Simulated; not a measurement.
```
CELL_PARAMETERS angstrom
      3.85165     0.00000     0.00000
     -1.92582     3.33562     0.00000
      0.00000     0.00000     6.36415
ATOMIC_POSITIONS crystal
  Si 0.33333 0.66667 0.06291
  Si 0.66667 0.33333 0.93709
  Si 0.66667 0.33333 0.56291
  Si 0.33333 0.66667 0.43709
```

All values below come from PBE with spin-orbit coupling, rigid bands (plane waves, PAW). Condition of this run: functional PBE, cell relaxed with it. Geometry: cell and atoms relaxed with PBE.

What conductivity effective mass do dilute holes have at 300 K?

0.41 (x), 0.41 (y), 0.61 (z) mₑ.

What conductivity effective mass do dilute electrons have at 300 K?

0.21 (x), 0.21 (y), 1.18 (z) mₑ.

And the band gap?

0.44 eV at this level; semilocal functionals usually fall short of the measured gap.

Rigid bands, one relaxation time for all states, no polarons.

Si (P6_3/mmc) is not the form stable at room temperature and pressure; it is a metastable, high-pressure, high- or low-temperature or hypothetical form.
